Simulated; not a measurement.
Starting structure for the (11-20) surface of Y2C in its 1x1 cell (cut with top plane C + 2 Y, bottom plane C + 2 Y), outermost plane spacing 1.80 Å in the ideal cut.

```yaml
crystal:
  lattice:
    - [6.24970, 0.00000, 0.00000]
    - [2.08323, 6.13788, 0.00000]
    - [0.00000, 0.00000, 27.00000]
  atoms:
    - { symbol: C, position: [0.50000, 0.00000, 0.29954] }
    - { symbol: Y, position: [0.76023, 0.21932, 0.29954] }
    - { symbol: Y, position: [0.23977, 0.78068, 0.29954] }
    - { symbol: C, position: [0.00000, 0.00000, 0.36636] }
    - { symbol: Y, position: [0.26023, 0.21932, 0.36636] }
    - { symbol: Y, position: [0.73977, 0.78068, 0.36636] }
    - { symbol: C, position: [0.50000, 0.00000, 0.43318] }
    - { symbol: Y, position: [0.76023, 0.21932, 0.43318] }
    - { symbol: Y, position: [0.23977, 0.78068, 0.43318] }
    - { symbol: C, position: [0.00000, 0.00000, 0.50000] }
    - { symbol: Y, position: [0.26023, 0.21932, 0.50000] }
    - { symbol: Y, position: [0.73977, 0.78068, 0.50000] }
    - { symbol: C, position: [0.50000, 0.00000, 0.56682] }
    - { symbol: Y, position: [0.76023, 0.21932, 0.56682] }
    - { symbol: Y, position: [0.23977, 0.78068, 0.56682] }
    - { symbol: C, position: [0.00000, 0.00000, 0.63364] }
    - { symbol: Y, position: [0.26023, 0.21932, 0.63364] }
    - { symbol: Y, position: [0.73977, 0.78068, 0.63364] }
    - { symbol: C, position: [0.50000, 0.00000, 0.70046] }
    - { symbol: Y, position: [0.76023, 0.21932, 0.70046] }
    - { symbol: Y, position: [0.23977, 0.78068, 0.70046] }
```

These are PBE (plane waves to 420 eV, PAW) values and carry that method's errors.

Slab: 21 atoms, C7Y14, 10.8 Å thick at the start; k 7x6x1, smearing 0.1 eV, dipole-corrected; all atoms relaxed; symmetry of the start imposed; no spin, no spin-orbit, no U.

**Question.** Which atoms move most when this structure relaxes, how far, and what energy is gained?

**Answer.** the energy falls by 1.12 eV. Moves over a fifth of the largest (Å, atoms counted from 1):

| atom | Δx | Δy | Δz |
|---|---|---|---|
| C1 | 0.00 | 0.00 | 0.33 |
| C19 | 0.00 | 0.00 | -0.33 |
| Y2 | -0.17 | -0.13 | 0.03 |
| Y3 | 0.17 | 0.13 | 0.03 |
| Y20 | -0.17 | -0.13 | -0.03 |
| Y21 | 0.17 | 0.13 | -0.03 |
| C4 | 0.00 | 0.00 | -0.16 |
| C16 | 0.00 | 0.00 | 0.16 |
| Y5 | 0.00 | 0.05 | 0.06 |
| Y6 | 0.00 | -0.05 | 0.06 |
| Y17 | 0.00 | 0.05 | -0.06 |
| Y18 | 0.00 | -0.05 | -0.06 |

Path of the relaxation:

```
step  E − E_final (eV)  largest force component (eV/Å)
----  ----------------  ------------------------------
1                1.118                           1.270
2                0.233                           0.509
3                0.104                           0.508
4                0.006                           0.080
5                0.000                           0.019
6                0.000                           0.019
```
